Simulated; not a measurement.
A structure of (W,Ta) alloy cell Ta3W (body-centred cubic start) off equilibrium:

```xyz
16
Lattice="1.6405 -4.9227 -4.9235 4.9232 1.6416 4.9235 -4.9224 -4.9209 1.6390" Properties=species:S:1:pos:R:3 pbc="T T T"
W     -1.6468    -8.1757    -1.6313
Ta    -0.0231    -6.5822    -3.2624
W     -3.2787    -6.5737    -0.0074
Ta    -1.6729    -4.9860    -1.6185
W      0.0065    -6.5628    -0.0039
Ta     1.6354    -4.9287    -1.6424
Ta    -1.6500    -4.9399     1.6153
Ta     0.0295    -3.2863     0.0008
W      1.6418    -4.9394     1.6299
Ta     3.2735    -3.2506    -0.0261
Ta     0.0163     0.0171    -0.0162
Ta     0.0124    -3.2946     3.2991
Ta     1.6419    -1.6378     1.6463
Ta     4.9759    -1.5970     1.6354
Ta     1.6217    -1.6154     4.9458
Ta     3.2649     0.0168     3.2664
```

Computed with PBE (plane waves to 420 eV, PAW). Spin–orbit coupling is left out; the runs are not spin-polarised. Its k-point mesh 5×6×5, Fermi–Dirac width 0.05 eV.

Problem. What forces act on the atoms (eV/Å, in the order given), and what is the pressure?

Solution. 
```
atom      Fx      Fy      Fz
----  ------  ------  ------
W1    -0.067   0.114  -0.018
Ta2    0.208   0.020  -0.216
W3     0.006  -0.045   0.028
Ta4    0.254   0.371  -0.023
W5     0.048   0.044   0.068
Ta6   -0.011  -0.152  -0.223
Ta7   -0.161  -0.014   0.066
Ta8    0.015   0.205  -0.034
W9     0.015  -0.099  -0.030
Ta10  -0.038  -0.056   0.261
Ta11  -0.138  -0.147   0.000
Ta12   0.157  -0.105  -0.027
Ta13  -0.001   0.000   0.139
Ta14  -0.384  -0.134   0.208
Ta15   0.248   0.133  -0.177
Ta16  -0.152  -0.135  -0.025
```

Pressure: -0.30 GPa.
